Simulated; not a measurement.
Three (110) junctions of the zinc blende or diamond type, all on the lattice of Ge.

Plane-wave PAW runs of the program at 420 eV without spin–orbit coupling: superlattices relaxed at PBE give the line-up of the potential, and HSE06 the edges of the strained bulks, on coarser meshes and at the points of PBE's edges. Conduction edges are the lowest valleys, and lattices are PBE's, which mostly lie over measured ones. Materials are held in the type named, stable or not, and perovskites are cubic and untilted by symmetry.

```
junction        valence offset (eV)  conduction offset (eV)
--------------  -------------------  ----------------------
MgSe less BeTe                -1.50                   -0.74
ZnSe less MgSe                +0.56                   -0.64
```

Q: What does the direct junction give for ZnSe less BeTe, and how well does transitivity hold?

A: Valence -0.78 eV and conduction -1.22 eV. The two steps sum to -0.94 eV for the valence edge, so the direct junction departs by +0.16 eV. The bulk edges cancel in the sum, so the departure lies in the three line-ups (interface dipoles, layer thickness, mesh).
